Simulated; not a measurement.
Take Mo in the bcc (W type) structure (space group Im-3m, No. 229; a = 3.161 Å) as the base.

(Cell as relaxed with PBE.)

Levels (PAW, earlier PAW set): PBE (420 eV, no SOC); r2SCAN (500 eV, without spin-orbit coupling).

Each level relaxes its own structure.

```json
[
 {"base": "volume per atom", "PBE": "15.79 Å³", "r2SCAN": "15.64 Å³"},
 {"base": "lattice parameter a", "PBE": "3.161 Å", "r2SCAN": "3.151 Å"},
 {"base": "band gap", "PBE": "zero", "r2SCAN": "zero"}
]
```

Now apply this change: hydrostatic tension (pressure −1 GPa).

```
quantity                 PBE  r2SCAN
-------------------  -------  ------
lattice parameter a  3.165 Å     ___
band gap                zero     ___
```

### Question
Given the PBE results, estimate those of r2SCAN.

### Answer

- lattice parameter a, r2SCAN: 3.155 Å
- band gap, r2SCAN: zero

PBE's lattice parameter a lies 0.010 Å above r2SCAN's (0.3 %); the two agree on the band gap. Neither level is exact; r2SCAN is the comparison here, not a measurement.

Load acts through the strain it causes; cell and atoms are relaxed under it. Stability against distortions was not tested. The final runs are not spin-polarised.
